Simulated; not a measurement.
Rock-salt LaSe was calculated with PBE-D3(BJ) (plane waves, PAW).

Run with plane-wave cutoff 500 eV, scalar-relativistic PAW data made under PBE.

Computed at the level's own relaxed cell.

Task: Estimate the volume per atom and equilibrium lattice constant a that the calculation returns.

Result: 
* **volume per atom**: 27.48 Å³/atom
* **equilibrium lattice constant a**: 6.035 Å

Spin–orbit coupling is not included.

Computed values are for the static lattice.
